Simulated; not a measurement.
# GaSb, alloy series

The parent structure is GaSb in the zinc blende structure (space group F-43m, No. 216; a = 6.132 Å).

The other end (x = 1) is GaB in the zinc blende structure (space group F-43m, No. 216; a hypothetical phase, not in the database extracts checked): 14.77 Å³/atom, gap zero; this end may not be an ambient phase.

B replaces a fraction x of Sb; each row is one arrangement (x, atoms in the cell, starting space group or random), fully relaxed.

Method: r2SCAN (PAW; 500 eV plane waves; no spin-orbit coupling).

Notes on the quantities. mixing energy: to 0.01 eV only: unlike meshes or grids; against an end that may be hypothetical.

```csv
case,mixing energy,volume per atom
base,–,28.83 Å³
"x(B) = 0.25, 8 atoms, P-43m",0.00 eV/atom,24.34 Å³
"x(B) = 0.5, 8 atoms, I-42d",(withheld),(withheld)
"x(B) = 0.75, 8 atoms, Pmm2",-0.08 eV/atom,(withheld)
"x(B) = 0.75, 8 atoms, Cm",-0.08 eV/atom,(withheld)
```

Question: Some entries are withheld; estimate them.

Answer: 
- x(B) = 0.5, 8 atoms, I-42d, mixing energy: -0.01 eV/atom
- x(B) = 0.5, 8 atoms, I-42d, volume per atom: 20.39 Å³
- x(B) = 0.75, 8 atoms, Pmm2, volume per atom: 16.29 Å³
- x(B) = 0.75, 8 atoms, Cm, volume per atom: 16.61 Å³

These are small ordered cells, not random alloys; other orderings at the same x differ. With Sb present, leaving out spin-orbit coupling can change the band edges. Whether these cells are dynamically stable was not tested. The final runs are not spin-polarised. Both cells at x(B) = 0.75 relaxed out of the zinc blende structure: under Pmm2 the cell changed shape so far that it is another structure, and under Cm the atoms rearranged so that Sb bonds to B. Their volumes and mixing energies are therefore not those of a zinc blende alloy.
